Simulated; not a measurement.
Defect migration in ZnF2 (P4_2/mnm): F vacancy, charge state +1. All values below come from PBE, PAW (plane waves to 420 eV).

72-site cell at the relaxed PBE lattice, the Γ point alone, smearing 0.01 eV, spin-restricted, no finite-size correction. No zero-point or tunnelling terms. The charge state is imposed; whether it is stable for some Fermi level was not computed. Forms of the defect that were not tried may lie lower.

Barriers: single points on a 2×2×2 k-point mesh shifted by half a step at the bands' geometries.

The step: one F atom jumps into the vacancy from a nearby F site; the atom moves 2.33 Å along (0.34, 0.34, 0.00) of the unit cell; the moving atom starts with neighbours 2 Zn at 1.99, Zn at 2.22 Å and ends with 2 Zn at 1.99, Zn at 2.22 Å.

What is the computed migration barrier of this step (PBE, PAW)?

0.41 eV, the same both ways. At the saddle the moving atom has neighbours 2 Zn at 1.85 Å. The program found a first-order saddle point.
